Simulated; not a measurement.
# Generalised stacking-fault line: K (bcc), {100} plane, cut in the gap of 2.64 Å, slip along <100>

Computed with PBE (plane waves to 420 eV, PAW).

One fault in a tilted periodic cell of 6 layers (15.840 Å high, held); atoms relax along the normal alone, which with the held height raises the peaks somewhat. Slip vector 5.280 Å long. k-points: Γ-centred 8×8×3 mesh; occupations: Fermi-Dirac, 0.10 eV; spin polarisation not allowed. Spin-orbit coupling is left out.

```
fraction of slip | γ (mJ/m²)
    0.000 |  0
    0.056 | # 4
    0.111 | ##### 17
    0.167 | ########## 34
    0.222 | ############### 51
    0.278 | #################### 67
    0.333 | ######################## 81
    0.389 | ############################ 91
    0.444 | ############################# 97
    0.500 | ############################## 99
    0.556 | ############################# 97
    0.611 | ########################### 90
    0.667 | ######################## 80
    0.722 | #################### 66
    0.778 | ############### 50
    0.833 | ########## 33
    0.889 | ##### 16
    0.944 | # 4
```

| Quantity | Result |
|---|---|
| highest fault energy on the line | 99 mJ/m² at 0.50 of the slip |
| inner minima (faults that can rest on this line) | none on the points computed |
| steepest rise (ideal shear stress of rigid slip, from neighbouring points) | 0.58 GPa |
| pressure of the held cell at the peak | 0.14 GPa |
